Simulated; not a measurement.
Cu3N under a change: tensor shear ε_xy = +2.00 %

The reference is Cu3N (space group Pm-3m, No. 221; a = 3.765 Å). Axes: x, y, z lie along the cube axes.

Perturbation: a pure shear with ε_xy = ε_yx = 0.0200, atoms relaxed at fixed cell.

The values are results of an electronic-structure code, PBEsol, PAW, cutoff 420 eV, without spin-orbit coupling, not measurements. k-mesh 12×12×12 (Γ-centred); smearing 0.05 eV (Fermi–Dirac).

| quantity | base | changed | shift |
|---|---|---|---|
| volume per atom | 13.34 Å³ | 13.34 Å³ | -0.005 Å³ |
| space group | Pm-3m (No. 221) | Cmmm (No. 65) | – |
| energy relative to the base (free energy F) | 0 meV/atom | +1.3 meV/atom | +1.3 meV/atom |
| pressure (mean of the normal stresses, compression positive) | 0.0 GPa | 0.0 GPa | 0.0 GPa |
| band gap | zero | zero | – |
| stress (xx, yy, zz, yz, xz, xy; compression positive) (rough) | – | (0.1, 0.1, 0.0, 0.0, 0.0, -0.8) GPa | – |

Final structure:

```yaml
crystal:
  lattice:
    - [3.76491, 0.07530, 0.00000]
    - [0.07530, 3.76491, 0.00000]
    - [0.00000, 0.00000, 3.76491]
  atoms:
    - { symbol: Cu, position: [0.50000, 0.00000, 0.00000] }
    - { symbol: Cu, position: [0.00000, 0.50000, 0.00000] }
    - { symbol: Cu, position: [0.00000, 0.00000, 0.50000] }
    - { symbol: N, position: [0.00000, 0.00000, 0.00000] }
```

Without a gap, meshes like the base's 12×12×12 leave anisotropic stresses uncertain by several tenths of a GPa, and small strain energies with them. The cells carry an imposed strain or load. Whether these cells are dynamically stable was not tested. The final runs are not spin-polarised. Gaps under 0.05 eV, about the width of the smearing, are given as zero. A zero or small gap of Cu3N can be the functional's error rather than a property of the material.
